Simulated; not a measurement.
Take Cu$_{3}$Au in the Cu3Au type structure (space group Pm-3m, No. 221; relaxed with 0.1 eV smearing) as the base.

```
Cu3Au
1.0
    3.73461     0.00000     0.00000
    0.00000     3.73461     0.00000
    0.00000     0.00000     3.73461
Cu Au
3 1
Direct
  0.00000   0.50000   0.50000
  0.50000   0.50000   0.00000
  0.50000   0.00000   0.50000
  0.00000   0.00000   0.00000
```

Cartesian axes are those of the cell as printed.

Computed with r2SCAN, PAW, 500 eV (without spin-orbit coupling).

For the base:

| Item | Result |
|---|---|
| Pressure | 0.0 GPa |
| Shortest interatomic distance | 2.641 Å |
| Band gap | zero |

The change: the cell is stretched by 0.97 % along z with no lateral relaxation; the atoms relax in the strained cell.

Question: Estimate the effect on the pressure, energy relative to the base, shortest interatomic distance and band gap.

Answer: The pressure (mean of the normal stresses, compression positive) goes from zero to -1.5 GPa; the energy increases by 0.8 meV/atom; the shortest interatomic distance stays 2.641 Å; the band gap remains zero.

No phonon test of stability was made. The final runs are not spin-polarised.
